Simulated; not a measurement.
```
CELL_PARAMETERS angstrom
      4.09607     0.00000     0.00000
     -2.04803     3.54730     0.00000
      0.00000     0.00000     6.73710
ATOMIC_POSITIONS crystal
  Cd 0.66667 0.33333 0.50132
  Cd 0.33333 0.66667 0.00132
  Se 0.66667 0.33333 0.87454
  Se 0.33333 0.66667 0.37454
```

Level of theory: PBEsol with spin-orbit coupling, rigid bands (plane waves, PAW). Condition of this run: hydrostatic pressure 10 GPa (the target of the relaxation). The crystal is held in the wurtzite phase, though real CdSe turns to rock salt at lower pressure. Geometry: cell and atoms relaxed with PBEsol, then loaded as said.

Question: Predict the electron conductivity mass (n e² τ/σ) at 300 K and light doping (10¹⁶ carriers per cm³), by direction if it differs.

Answer: 0.084 (x), 0.084 (y), 0.079 (z) mₑ.

Question: Predict the hole conductivity mass (n e² τ/σ) at 300 K and the same carrier density, by direction if it differs.

Answer: 0.57 (x), 0.57 (y), 1.17 (z) mₑ.

Question: And the band gap?

Answer: 0.68 eV at this level; semilocal functionals usually fall short of the measured gap.

Rigid bands, one relaxation time for all states, no polarons.
